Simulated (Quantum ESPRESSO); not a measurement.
Output of a Quantum ESPRESSO run (abridged):

```
     file In.pz-dn-kjpaw_psl.1.0.0.UPF: wavefunction(s)  5S 5P 4D renormalized
     file Ni.pz-n-kjpaw_psl.1.0.0.UPF: wavefunction(s)  4S 3D renormalized
     file P.pz-n-kjpaw_psl.1.0.0.UPF: wavefunction(s)  3S 3P renormalized
     Message from routine setup:
     using ibrav=0 with symmetry is DISCOURAGED, use correct ibrav instead
     G-vector sticks info
     --------------------
     sticks:   dense  smooth     PW     G-vecs:    dense   smooth      PW
     Sum        4471    2989    805               196897   107227   15065

     bravais-lattice index     =            0
     lattice parameter (alat)  =      14.6950  a.u.
     unit-cell volume          =    2243.8613 (a.u.)^3
     number of atoms/cell      =           29
     number of atomic types    =            3
     number of electrons       =       266.00
     number of Kohn-Sham states=          160
     kinetic-energy cutoff     =      50.0000  Ry
     charge density cutoff     =     300.0000  Ry
     scf convergence threshold =      1.0E-10
     mixing beta               =       0.7000
     number of iterations used =            8  plain     mixing
     Exchange-correlation= SLA  PZ   NOGX NOGC
                           (   1   1   0   0   0   0   0)

     crystal axes: (cart. coord. in units of alat)
               a(1) = (   0.000000   0.707107   0.707107 )
               a(2) = (   0.707107   0.000000   0.707107 )
               a(3) = (   0.707107   0.707107   0.000000 )

     reciprocal axes: (cart. coord. in units 2 pi/alat)
               b(1) = ( -0.707107  0.707107  0.707107 )
               b(2) = (  0.707107 -0.707107  0.707107 )
               b(3) = (  0.707107  0.707107 -0.707107 )

     ./In.pz-dn-kjpaw_psl.1.0.0.UPF
     Pseudo is Projector augmented-wave + core cor, Zval = 13.0
     Shape of augmentation charge: PSQ
     Using radial grid of 1241 points,  6 beta functions with:
     Q(r) pseudized with 0 coefficients

   [... lines left out ...]
         5        Ni     tau(   5) = (  0.6151300  0.6151300  0.6151300  )
         6        Ni     tau(   6) = (  0.3848700  0.3848700  0.3848700  )
   [... 18 lines left out ...]
        25        P      tau(  25) = (  0.7381300  0.7381300  0.2618700  )
        26        P      tau(  26) = (  0.7381300  0.2618700  0.2618700  )
        27        P      tau(  27) = (  0.2618700  0.7381300  0.7381300  )
        28        P      tau(  28) = (  0.2618700  0.7381300  0.2618700  )
        29        P      tau(  29) = (  0.7381300  0.2618700  0.7381300  )

     number of k points=     4  Marzari-Vanderbilt smearing, width (Ry)=  0.0073
                       cart. coord. in units 2pi/alat
        k(    1) = (   0.0000000   0.0000000   0.0000000), wk =   0.0740741
        k(    2) = (   0.2357023   0.2357023  -0.2357023), wk =   0.5925926
        k(    3) = (   0.4714045   0.0000000   0.0000000), wk =   0.4444444
        k(    4) = (  -0.0000000  -0.4714045   0.4714045), wk =   0.8888889

     Dense  grid:   196897 G-vectors     FFT dimensions: (  81,  81,  81)

     Smooth grid:   107227 G-vectors     FFT dimensions: (  72,  72,  72)

     Initial potential from superposition of free atoms

     starting charge     265.9896, renormalised to     266.0000
     Self-consistent Calculation

     iteration #  1     ecut=    50.00 Ry     beta= 0.70
     Davidson diagonalization with overlap

---- Real-time Memory Report at c_bands before calling an iterative solver
           738 MiB given to the printing process from OS
           383 MiB allocation reported by mallinfo(arena+hblkhd)
------------------
     ethr =  1.00E-02,  avg # of iterations =  3.0

     total energy              =   -4915.77984076 Ry
     estimated scf accuracy    <       3.14864262 Ry

     iteration #  2     ecut=    50.00 Ry     beta= 0.70
     Davidson diagonalization with overlap

---- Real-time Memory Report at c_bands before calling an iterative solver
          1041 MiB given to the printing process from OS
           409 MiB allocation reported by mallinfo(arena+hblkhd)
------------------
     ethr =  1.18E-03,  avg # of iterations =  6.2

     total energy              =   -4910.59032092 Ry
     estimated scf accuracy    <      76.54911635 Ry

     iteration #  3     ecut=    50.00 Ry     beta= 0.70
   [... lines left out ...]
------------------
     ethr =  1.18E-03,  avg # of iterations =  4.8

     total energy              =   -4915.26413577 Ry
     estimated scf accuracy    <      43.76942273 Ry

   [... 14 blocks of this kind left out ...]

     iteration # 18     ecut=    50.00 Ry     beta= 0.70
     Davidson diagonalization with overlap

---- Real-time Memory Report at c_bands before calling an iterative solver
          1070 MiB given to the printing process from OS
           436 MiB allocation reported by mallinfo(arena+hblkhd)
------------------
     ethr =  2.86E-13,  avg # of iterations =  3.2

     total energy              =   -4918.21951315 Ry
     estimated scf accuracy    <          3.9E-10 Ry

     iteration # 19     ecut=    50.00 Ry     beta= 0.70
     Davidson diagonalization with overlap

---- Real-time Memory Report at c_bands before calling an iterative solver
          1070 MiB given to the printing process from OS
           436 MiB allocation reported by mallinfo(arena+hblkhd)
------------------
     ethr =  1.46E-13,  avg # of iterations =  1.5
     End of self-consistent calculation

          k = 0.0000 0.0000 0.0000 ( 13371 PWs)   bands (ev):

    -0.4404  -0.4404  -0.4404  -0.4205  -0.4205  -0.4205  -0.3870  -0.3870
    -0.3719  -0.3719  -0.0463   1.3049   1.3049   1.3049   1.8169   1.8169
     5.8961   5.8961   5.8961   6.1838   6.3635   6.3635   6.3635   6.7268
   [... 17 lines left out ...]

     occupation numbers
     1.0000   1.0000   1.0000   1.0000   1.0000   1.0000   1.0000   1.0000
     1.0000   1.0000   1.0000   1.0000   1.0000   1.0000   1.0000   1.0000
     1.0000   1.0000   1.0000   1.0000   1.0000   1.0000   1.0000   1.0000
   [... 17 lines left out ...]

          k = 0.2357 0.2357-0.2357 ( 13413 PWs)   bands (ev):

    -0.4364  -0.4333  -0.4333  -0.4253  -0.4235  -0.4235  -0.3832  -0.3832
    -0.3755  -0.3755   0.2237   0.9040   1.3859   1.3859   1.6522   1.6522
     5.6575   5.8934   6.2715   6.2715   6.6202   6.6849   6.6849   7.1125
   [... 17 lines left out ...]

     occupation numbers
     1.0000   1.0000   1.0000   1.0000   1.0000   1.0000   1.0000   1.0000
     1.0000   1.0000   1.0000   1.0000   1.0000   1.0000   1.0000   1.0000
     1.0000   1.0000   1.0000   1.0000   1.0000   1.0000   1.0000   1.0000
   [... 17 lines left out ...]

   [... 2 blocks of this kind left out ...]

     the Fermi energy is    13.8554 ev

!    total energy              =   -4918.21951315 Ry
     estimated scf accuracy    <          4.4E-11 Ry
     smearing contrib. (-TS)   =       0.00005255 Ry
     internal energy E=F+TS    =   -4918.21956571 Ry

     The total energy is F=E-TS. E is the sum of the following terms:
     one-electron contribution =    -290.60394192 Ry
     hartree contribution      =     517.74728455 Ry
     xc contribution           =    -981.72511261 Ry
     ewald contribution        =   -1702.83706292 Ry
     one-center paw contrib.   =   -2460.80073280 Ry
      -> PAW hartree energy AE =    2033.55430142 Ry
      -> PAW hartree energy PS =   -2024.64823255 Ry
      -> PAW xc energy AE      =   -3454.08491341 Ry
      -> PAW xc energy PS      =     984.37811174 Ry
      -> total E_H with PAW    =     526.65335342 Ry
      -> total E_XC with PAW   =   -3451.43191428 Ry

     convergence has been achieved in  19 iterations

     Forces acting on atoms (cartesian axes, Ry/au):

     atom    1 type  1   force =    -0.00000000    0.00000000    0.00000000
     atom    2 type  1   force =     0.00000000   -0.00000000   -0.00000000
     atom    3 type  2   force =     0.00017851   -0.00017851    0.00017851
     atom    4 type  2   force =    -0.00017851    0.00017851   -0.00017851
     atom    5 type  2   force =     0.00017851    0.00017851    0.00017851
     atom    6 type  2   force =    -0.00017851   -0.00017851   -0.00017851
   [... 18 lines left out ...]
     atom   25 type  3   force =     0.00000000    0.00000000   -0.00170749
     atom   26 type  3   force =     0.00170749    0.00000000    0.00000000
     atom   27 type  3   force =    -0.00170749    0.00000000    0.00000000
     atom   28 type  3   force =     0.00000000    0.00170749    0.00000000
     atom   29 type  3   force =    -0.00000000   -0.00170749    0.00000000

     Total force =     0.004477     Total SCF correction =     0.000011

          total   stress  (Ry/bohr**3)                   (kbar)     P=      -79.88
  -0.00054301   0.00000000   0.00000000          -79.88        0.00        0.00
   0.00000000  -0.00054301  -0.00000000            0.00      -79.88       -0.00
   0.00000000   0.00000000  -0.00054301            0.00        0.00      -79.88

   JOB DONE.
```

**Question.** What input produced this log?

**Answer.** Other spellings and defaults could give the same log, and not every line can be read from it. The input that was run (DFT, LDA (PZ), plane waves, PSlibrary PAW (LDA) pseudopotentials):

```fortran
&control
   calculation = 'scf'
   prefix = 'scf'
   outdir = './tmp'
   pseudo_dir = './'
   verbosity = 'high'
   tprnfor = .true.
   tstress = .true.
/
&system
   ibrav = 0
   nat = 29
   ntyp = 3
   ecutwfc = 50
   ecutrho = 300
   occupations = 'smearing'
   smearing = 'cold'
   degauss = 0.0073499
/
&electrons
   conv_thr = 1.0d-10
/
ATOMIC_SPECIES
In   114.8180  In.pz-dn-kjpaw_psl.1.0.0.UPF
Ni    58.6934  Ni.pz-n-kjpaw_psl.1.0.0.UPF
P     30.9738  P.pz-n-kjpaw_psl.1.0.0.UPF
ATOMIC_POSITIONS crystal
In    0.7500000000    0.7500000000    0.7500000000
In    0.2500000000    0.2500000000    0.2500000000
Ni    0.3848700000    0.8453900000    0.3848700000
Ni    0.6151300000    0.1546100000    0.6151300000
Ni    0.6151300000    0.6151300000    0.6151300000
Ni    0.3848700000    0.3848700000    0.3848700000
Ni    0.8453900000    0.3848700000    0.3848700000
Ni    0.1546100000    0.6151300000    0.6151300000
Ni    0.6151300000    0.6151300000    0.1546100000
Ni    0.3848700000    0.3848700000    0.8453900000
Ni    0.3482000000    0.0000000000    0.6518000000
Ni    0.6518000000    0.0000000000    0.3482000000
Ni    0.0000000000    0.3482000000    0.6518000000
Ni    0.0000000000    0.6518000000    0.3482000000
Ni    0.0000000000    0.3482000000    0.0000000000
Ni    0.0000000000    0.6518000000    0.0000000000
Ni    0.3482000000    0.0000000000    0.0000000000
Ni    0.6518000000    0.0000000000    0.0000000000
Ni    0.6518000000    0.3482000000    0.0000000000
Ni    0.3482000000    0.6518000000    0.0000000000
Ni    0.0000000000    0.0000000000    0.3482000000
Ni    0.0000000000    0.0000000000    0.6518000000
Ni    0.0000000000    0.0000000000    0.0000000000
P     0.2618700000    0.2618700000    0.7381300000
P     0.7381300000    0.7381300000    0.2618700000
P     0.7381300000    0.2618700000    0.2618700000
P     0.2618700000    0.7381300000    0.7381300000
P     0.2618700000    0.7381300000    0.2618700000
P     0.7381300000    0.2618700000    0.7381300000
K_POINTS automatic
3 3 3  0 0 0
CELL_PARAMETERS bohr
   0.0000000000    10.3909520038    10.3909520038
  10.3909520038     0.0000000000    10.3909520038
  10.3909520038    10.3909520038     0.0000000000
```

The starting cell comes from a database of computed structures (which also holds hypothetical and non-ambient phases and stackings), without a prior relaxation at this level. Spin polarisation is off, so a magnetic state, if there is one, cannot be reached. With a pressure of about -8 GPa the cell is away from its equilibrium volume at this level.
